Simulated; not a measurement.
**NaI: response to strain**

The parent structure is NaI in the rock salt structure (space group Fm-3m, No. 225).

```
CELL_PARAMETERS angstrom
      0.00000     3.26405     3.26405
      3.26405     0.00000     3.26405
      3.26405     3.26405     0.00000
ATOMIC_POSITIONS crystal
  Na 0.00000 0.00000 0.00000
  I  0.50000 0.50000 0.50000
```

Cartesian axes are those of the cell as printed.

Strains are applied to the cell and any free atomic positions relax; under biaxial strain the out-of-plane vector relaxes too.

The values are results of PBE, no spin-orbit coupling, not measurements.

Notes on the quantities. in-plane stress: mean in-plane stress (compression positive); energy relative to the base: free energy F.

| case | in-plane stress | electron mass | out-of-plane strain | shortest interatomic distance | energy relative to the base |
|---|---|---|---|---|---|
| base | – | 0.27 mₑ (at Γ) | – | 3.264 Å | 0 meV/atom |
| biaxial strain −2.08 %, plane normal [111], relaxed out of plane | +0.6 GPa | 0.26 mₑ out of plane, 0.27 mₑ in plane (at Γ) | +1.80 % | 3.239 Å | +2.6 meV/atom |
| biaxial strain −1.67 %, plane normal [111], relaxed out of plane | +0.5 GPa | – | +1.45 % | 3.244 Å | +1.7 meV/atom |
| biaxial strain −1.25 %, plane normal [111], relaxed out of plane | +0.3 GPa | 0.27 mₑ (at Γ) | +1.09 % | 3.249 Å | +0.9 meV/atom |
| biaxial strain −0.42 %, plane normal [111], relaxed out of plane | +0.1 GPa | 0.27 mₑ (at Γ) | +0.39 % | 3.259 Å | +0.1 meV/atom |
| biaxial strain +0.42 %, plane normal [111], relaxed out of plane | -0.1 GPa | 0.27 mₑ (at Γ) | -0.33 % | 3.270 Å | +0.1 meV/atom |
| biaxial strain +1.25 %, plane normal [111], relaxed out of plane | -0.3 GPa | 0.27 mₑ (at Γ) | -1.04 % | 3.280 Å | +0.8 meV/atom |
| biaxial strain +1.67 %, plane normal [111], relaxed out of plane | -0.4 GPa | 0.27 mₑ (at Γ) | -1.40 % | 3.286 Å | +1.5 meV/atom |
| biaxial strain +2.08 %, plane normal [111], relaxed out of plane | -0.5 GPa | 0.28 mₑ (at Γ) | -1.75 % | 3.291 Å | +2.3 meV/atom |
| biaxial strain +2.50 %, plane normal [111], relaxed out of plane | -0.6 GPa | – | -2.11 % | 3.296 Å | +3.3 meV/atom |

Spin-orbit coupling, missing from the scalar runs, can matter with I. The levels and masses belong to the bands next to the band gap. Masses are band curvatures over ±0.01 Å⁻¹ around the edge. No phonon test of stability was made.
